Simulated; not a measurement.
# Several settings converged on a (110) slab of AlN (cut from a parent of space group no. 216; 12 atoms in the cell)

```
AlN
1.0
    4.40190     0.00000     0.00000
    0.00000     3.11261     0.00000
    0.00000     0.00000    21.78149
Al N
6 6
Direct
  0.00000   0.75000   0.39282
  0.50000   0.25000   0.32137
  0.00000   0.75000   0.53573
  0.50000   0.25000   0.46427
  0.00000   0.75000   0.67863
  0.50000   0.25000   0.60718
  0.25000   0.75000   0.32137
  0.75000   0.25000   0.39282
  0.25000   0.75000   0.46427
  0.75000   0.25000   0.53573
  0.25000   0.75000   0.60718
  0.75000   0.25000   0.67863
```

Base method: PBEsol, default PAW files made with PBE (plane waves).

Base settings: basis.ecutwfc = 420 eV; kpoints.mp_grid.grid = 5 7 1; hamiltonian.xc = pbesol; hamiltonian.pseudopotentials = {kind: paw} (the program's default PAW files); scf.occupations.method = fermi_dirac; scf.occupations.width = 0.05 eV.

The count of work is k-points × plane waves × bands × iterations; it is no time. 

**The k-point mesh**

Only quantities that move along the ladder and can be compared are tabulated.

```tsv
kpoints.mp_grid.grid	free energy less the last step's (meV/atom)	largest difference of a force vector from the last step's (eV/Å)	gap on the mesh (eV)	count of work / last
2 2 1	132.50	0.323	1.273	0.045
2 3 1	18.96	0.118	1.431	0.045
3 4 1	4.40	0.027	1.376	0.068
4 5 1	0.99	0.010	1.420	0.10
4 6 1	0.38	0.006	1.383	0.14
5 7 1	0.09	0.002	1.410	0.14
6 8 1	0.04	0.001	1.384	0.23
7 9 1	-0.01	0.000	1.401	0.23
8 11 1	0.00	0.000	1.397	0.34
9 12 1	0.01	0.000	1.384	0.40
10 14 1	-0.01	0.000	1.384	0.55
12 17 1	-0.01	0.000	1.388	0.72
14 20 1	0.00	0.000	1.384	1.0
```

Coarsest kpoints.mp_grid.grid that holds the forces within 0.02 eV/Å of the last step, with all finer ones: 4 5 1, at 0.10 of the last step's count of work; the step before is off by 0.027 eV/Å.

Coarsest kpoints.mp_grid.grid that holds the free energy within 2 meV/atom of the last step, with all finer ones: 4 5 1, at 0.10 of the last step's count of work; the step before is off by 4.4 meV/atom.

The gap on the mesh jumps up and down from mesh to mesh; it is no smooth measure of convergence.

**The depth of the slab**

On the (110) slab of AlN (cut from a parent of space group no. 216; 4 atoms in the cell), and deeper slabs.

Surface energy = (E_slab − N e_bulk)/2A, with e_bulk from the bulk crystal on its finest mesh (455 k-points); errors per atom of slab and bulk, whose meshes differ, grow with N. The bulk cell stands at -3.2 GPa at this level, so the slab is strained in the plane.

The mesh stays at the base's, so the ladder's end is converged at best in this setting alone.

Only quantities that move along the ladder and can be compared are tabulated.

| atoms | unrelaxed surface energy (J/m²) | gap on the mesh (eV) | count of work / last |
|---|---|---|---|
| 4 | 2.790 | 1.064 | 0.038 |
| 8 | 2.974 | 1.220 | 0.090 |
| 12 | 2.986 | 1.410 | 0.18 |
| 16 | 2.988 | 1.520 | 0.27 |
| 20 | 2.988 | 1.571 | 0.39 |
| 24 | 2.988 | 1.595 | 0.51 |
| 32 | 2.989 | 1.612 | 0.82 |
| 36 | 2.988 | 1.615 | 1.0 |

Smallest size that holds the unrelaxed surface energy within 0.05 J/m² of the last step, with all finer ones: 8, at 0.090 of the last step's count of work; the step before is off by 0.20 J/m².

Smallest size that holds the gap on the mesh within 0.05 eV of the last step, with all finer ones: 20, at 0.39 of the last step's count of work; the step before is off by 0.095 eV.

On the base run: the starting cell has typed, rounded lattice constants, without a prior relaxation at this level. The slab is cut from that crystal, and its faces are unrelaxed. Its lattice was rescaled by up to half a per cent. Spin polarisation is off, though cut faces can carry moments; a gap of a slab can lie between surface states. In the base run, forces exceed 1 eV/Å.

Keys are those of the program.
